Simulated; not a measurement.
```
CELL_PARAMETERS angstrom
      4.68105     0.00000     0.00000
     -2.34052     4.05391     0.00000
      0.00000     0.00000    57.75202
ATOMIC_POSITIONS crystal
  Cd 0.00000 0.00000 0.99983
  Te 0.00000 0.00000 0.04956
  Hg 0.33333 0.66667 0.06643
  Te 0.33333 0.66667 0.11622
  Hg 0.66667 0.33333 0.13305
  Te 0.66667 0.33333 0.18290
  Hg 0.00000 0.00000 0.19974
  Te 0.00000 0.00000 0.24958
  Hg 0.33333 0.66667 0.26644
  Te 0.33333 0.66667 0.31628
  Hg 0.66667 0.33333 0.33315
  Te 0.66667 0.33333 0.38298
  Hg 0.00000 0.00000 0.39986
  Te 0.00000 0.00000 0.44968
  Hg 0.33333 0.66667 0.46657
  Te 0.33333 0.66667 0.51639
  Hg 0.66667 0.33333 0.53328
  Te 0.66667 0.33333 0.58310
  Hg 0.00000 0.00000 0.59999
  Te 0.00000 0.00000 0.64981
  Hg 0.33333 0.66667 0.66671
  Te 0.33333 0.66667 0.71651
  Hg 0.66667 0.33333 0.73342
  Te 0.66667 0.33333 0.78322
  Hg 0.00000 0.00000 0.80013
  Te 0.00000 0.00000 0.84994
  Hg 0.33333 0.66667 0.86685
  Te 0.33333 0.66667 0.91666
  Hg 0.66667 0.33333 0.93353
  Te 0.66667 0.33333 0.98345
```

These are PBE (plane waves to 420 eV, PAW) values and carry that method's errors. Scalar-relativistic, without spin–orbit coupling; with elements this heavy it can move edges by tenths of an eV. Its k-point mesh 9×9×1, Fermi–Dirac width 0.01 eV.

Question: This cell holds two materials in layers. Name them, and give its gap.

Answer: A (111) superlattice of 1 double layers of CdTe and 14 of HgTe (both in the zinc blende type), in-plane lattice that of CdTe; the cell holds Cd1Te15Hg14.
| Quantity | Value |
|---|---|
| strain of bulk HgTe held on this lattice, in plane and along the normal | -0.46 %, then +0.35 % |
| PBE gap of the superlattice over the mesh and listed points off it | none: the highest filled and lowest empty levels are a degenerate pair at Γ, mostly in the HgTe, which is a zero-gap semimetal in bulk too |
